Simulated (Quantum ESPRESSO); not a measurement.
# σyy against uniaxial strain in zinc-blende BP (space group 216): C12 (Quantum ESPRESSO, PBE)

```
BP
1.0
    0.00000     2.27333     2.27333
    2.23923     0.00000     2.27333
    2.23923     2.27333     0.00000
B P
1 1
Direct
  0.00000   0.00000   0.00000
  0.75000   0.75000   0.75000
```

Level of theory: PBE, GBRV 1.5 ultrasoft (PBE) pseudopotentials (plane waves; Quantum ESPRESSO). Settings: ecutwfc = 52 Ry; ecutrho = 260 Ry; occupations = smearing; smearing = fermi-dirac; degauss = 0.000734986 Ry; potentials = {B: b_pbe_v1.4.uspp.F.UPF, P: p_pbe_v1.5.uspp.F.UPF}; K_POINTS = automatic 14 14 14 0 0 0; conv_thr = 1e-10 Ry; mixing_beta = 0.4. The cell above is the first row's. The rows stretch one cube axis (x) by the strain ε and hold the other two. Stress is positive in tension. In all rows fractional positions and the k mesh are held.

| ε (%) | σyy (GPa) |
|---|---|
| -1.5 | -1.12 |
| -1.0 | -0.71 |
| -0.5 | -0.32 |
| 0.0 | 0.05 |
| 0.5 | 0.40 |
| 1.0 | 0.74 |
| 1.5 | 1.06 |
| 2.0 | ? |

Fit σyy of the 7 rows that show it with a parabola. Least squares gives σyy = 0.050 + 0.7257·ε - 0.0352·ε². Residuals (row less fit): -0.002, 0.001, 0.002, 0.000, -0.004, -0.001, 0.001; standard error 0.003 (degrees of freedom: 4). The slope at ε = 0, 0.7257 GPa per cent, gives C12 ≈ 100 × 0.7257 = 73 GPa, for the static lattice.

Q: Estimate the missing σyy (ε = 2.0); what did the run itself give?

A: σyy = 0.050 + 0.7257 × 2.0 - 0.0352 × 2.0² = 1.361 GPa. The calculation gives 1.36 GPa, which the fit meets to the printed digits. The row lies outside the fitted rows, so this is an extrapolation.

Carrying the step between the two nearest rows on in a straight line would have given 1.38, off by 0.02; series whose last step already gives the withheld value aren't shown. The reference cell has the volume at which an earlier scan in this program and functional put its minimum by a fit. The runs keep the symmetry of the cell, so they don't test it for distortions. The unstrained cell stands at a pressure of -0.05 GPa, and the constants belong to that pressure. By symmetry this strain leaves no force on the atoms; the largest in the rows is 0.000 eV/Å. Cutoffs and mesh are single choices, not tested for convergence of this quantity. Series with a scatter that would blur these digits, or in which a gap closes, are not shown. Strain series were run only where this level's volume lies within 10 % of a first guess from the measured size.
